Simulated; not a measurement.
Reference: AlP (F-43m), PBE with spin-orbit coupling, rigid bands (plane waves, PAW); axes and stresses refer to this cell.

```
AlP
1.0
    0.00000     2.73522     2.73522
    2.73522     0.00000     2.73522
    2.73522     2.73522     0.00000
Al P
1 1
Cartesian
  0.00000   0.00000   0.00000
  1.36761   1.36761   1.36761
```

The electron conductivity mass is 0.34 mₑ and the Seebeck coefficient, p-type 1e19 cm⁻³ is 400 μV/K. The Seebeck coefficient, n-type 1e19 cm⁻³ is -266 μV/K.

Problem. After one change the values are electron conductivity mass 0.44 mₑ; Seebeck coefficient, p-type 1e19 cm⁻³ 212 μV/K; Seebeck coefficient, n-type 1e19 cm⁻³ -218 μV/K. What was changed between the two runs?
A) biaxial stress in (001) of -4.2 GPa (compression positive)
B) biaxial stress in (111) of -5.6 GPa (compression positive)
C) biaxial stress in (111) of 1.4 GPa (compression positive)
D) biaxial stress in (001) of -5.6 GPa (compression positive)

Solution. D, biaxial stress in (001) of -5.6 GPa (compression positive)

Masses are for dilute carriers at 300 K, harmonic means over directions unless an axis is named. Seebeck coefficients are for the stated density at 300 K, with one relaxation time for all states and whether or not that doping can be reached. Stresses and pressures are the targets of the relaxation.  The structure type is held under load, also where the real crystal would transform.
